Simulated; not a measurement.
MnPt3, response to strain

Consider MnPt₃ in the Cu3Au type structure (space group Pm-3m, No. 221; a = 3.873 Å; ferromagnetic; relaxed with 0.1 eV smearing). Axes: x, y, z lie along the cube axes.

Strains are applied to the cell and any free atomic positions relax.

Computed with PBEsol, no SOC.

Notes on the quantities. energy relative to the base: free energy F.

```csv
case,pressure,energy relative to the base,largest site moment,volume per atom
base,0.0 GPa,0 meV/atom,3.68 μB,14.53 Å³
isotropic strain −2.22 %,20.0 GPa,+55 meV/atom,3.53 μB,13.58 Å³
isotropic strain +3.39 %,-19.0 GPa,+101 meV/atom,3.89 μB,16.06 Å³
uniaxial strain ε_xx = −4.72 %,13.9 GPa,+39 meV/atom,3.56 μB,13.84 Å³
uniaxial strain ε_yy = +3.12 %,-6.9 GPa,+14 meV/atom,3.74 μB,14.98 Å³
uniaxial strain ε_zz = +1.03 %,-2.5 GPa,+1.6 meV/atom,3.70 μB,14.68 Å³
tensor shear ε_xz = +1.33 %,0.2 GPa,+4.2 meV/atom,3.67 μB,14.53 Å³
```

The magnetic state is the one reached from the starting moments; the real material's order can differ, and small cells can't hold many antiferromagnetic ones. Whether these cells are dynamically stable was not tested.
